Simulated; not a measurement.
## Response to strain in Na2S

Base system: Na₂S in the anti-fluorite structure (space group Fm-3m, No. 225).

```yaml
crystal:
  lattice:
    - [0.00000, 3.28397, 3.28397]
    - [3.28397, 0.00000, 3.28397]
    - [3.28397, 3.28397, 0.00000]
  atoms:
    - { symbol: Na, position: [0.25000, 0.25000, 0.25000] }
    - { symbol: Na, position: [0.75000, 0.75000, 0.75000] }
    - { symbol: S, position: [0.00000, 0.00000, 0.00000] }
```

Cartesian axes are those of the cell as printed.

Strains are applied to the cell and any free atomic positions relax; under biaxial strain the out-of-plane vector relaxes too.

Level of theory: DFT with PBE, PAW potentials and a 420 eV plane-wave cutoff, no SOC.

```json
[
 {"biaxial strain, plane normal [111], relaxed out of plane (%)": "-2.5", "out-of-plane strain (%)": "1.68"},
 {"biaxial strain, plane normal [111], relaxed out of plane (%)": "-2.08", "out-of-plane strain (%)": "1.39"},
 {"biaxial strain, plane normal [111], relaxed out of plane (%)": "-1.67", "out-of-plane strain (%)": "1.11"},
 {"biaxial strain, plane normal [111], relaxed out of plane (%)": "-1.25", "out-of-plane strain (%)": "?"},
 {"biaxial strain, plane normal [111], relaxed out of plane (%)": "-0.83", "out-of-plane strain (%)": "0.53"},
 {"biaxial strain, plane normal [111], relaxed out of plane (%)": "-0.42", "out-of-plane strain (%)": "0.27"},
 {"biaxial strain, plane normal [111], relaxed out of plane (%)": "0", "out-of-plane strain (%)": "0.00"}
]
```

Question: Fit ε⊥ = −νε + γε² (strains in %) to the rows shown and predict the withheld row.

Answer: Least squares on the printed values gives ν = 0.64 (the biaxial Poisson response) and γ = 0.015 (largest residual 0.01 %); this predicts 0.82 %, and the run gives 0.81 %, in agreement.

No phonon test of stability was made.
